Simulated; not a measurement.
As vacancy (broken-bond start) in zinc-blende BAs

Method: PBE, PAW (plane waves to 420 eV). A 2×2×2 supercell of 64 sites was used; the energies come from a 2×2×2 shifted sampling of its zone. Sites at the start: the As site; a neighbour pushed 0.95 Å away from the vacancy. Energies of charged states are corrected for periodic images (point charge plus alignment at distant sites). Dielectric constants: PBE linear response of the host. Host gap at this level: 1.20 eV. A cell of this size leaves errors of a few tenths of an eV. Levels are measured in PBE's own, too narrow, gap. Spin–orbit coupling is left out. Each state is the lowest found from its start.

| charge | moment (μB) | largest move off a lattice site (Å) | image correction with alignment (eV) |
|---|---|---|---|
| +2* | 1.0 | 0.30 | – |
| +1 | not spin-polarised | 0.17 | -0.25 |
| 0† | 1.0 | 0.12 | 0.00 |

* At this level the carrier isn't localised at the defect: at charge +2 holes occupy the valence band. Such a state is shallow or no state of the defect, and this cell gives it no level.

† Not settled in this cell, so no level is given: charge 0: a level filled in part.

No other site or start that was run ended lower by more than 0.1 eV.
